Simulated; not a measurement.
## Ba on the Si site (silicon host)

The numbers are results of PBE, PAW (plane waves to 420 eV), not measurements. A supercell of 64 sites (2×2×2 repeats of a cell of 8 atoms) was used; the energies come from a 2×2×2 shifted sampling of its zone. Site at the start: the Si site. Charged cells carry a point-charge image correction with potential alignment at far atoms. Dielectric constants: PBE linear response of the host. Host gap at this level: 0.61 eV. These values are not converged in cell size to better than tenths of an eV. PBE underestimates the host's gap, which shifts levels and can delocalise carriers. Spin–orbit coupling is left out. Each state is the lowest found from its start.

Formation energies E_f are given with the Fermi level at the valence-band maximum. Chemical conditions: impurity bounded by its compound with the host (Δμ(Si) = 0.00 eV, Δμ(Ba) = -1.14 eV, bounded by BaSi2 (Pnma); only phases computed here count, gases as isolated molecules at 0 K). Reference phases: Ba: bcc Ba, Si: silicon.

In at least one state atoms left their starting sites on relaxation (a large move, or an atom on the emptied site), so the name describes the start.

Charges with a result: +1, 0, −1, −2. Others weren't obtained, and one of them could lie lower, also by skipping a charge.

```tsv
charge	moment (μB)	largest move off a lattice site (Å)	image correction with alignment (eV)	E_f, impurity bounded by its compound with the host (eV)	above the lowest spin state (eV)
+1†	quenched	1.14	0.34	–	0.00
0†	1.0	1.18	0.00	4.19	0.00
0†	not spin-polarised	1.16	0.00	4.21	0.02
−1†	quenched	1.22	-0.12	–	0.00
−2†	not spin-polarised	1.33	-0.05	–	0.00
```

† Not settled in this cell, so no level is given: charge +1: a level filled in part; charge 0: a level filled in part, carriers not clearly localised; charge −1: a level filled in part, carriers not clearly localised; charge −2: level within 0.1 eV of a band edge or past it.

Starting moments that weren't kept: charge +1 began with 1 μB and ended with 0.0; charge 0 began with 2 μB and ended with 1.0; charge −1 began with 1 μB and ended with 0.0. The neutral cell has an even number of electrons, so its 1.0 μB comes from levels filled in part and isn't the spin of an isolated centre. Charges +1 and −1 have an odd number, so their zero moments are likewise a product of partial filling.

All states together cost very roughly 90 core-minutes.
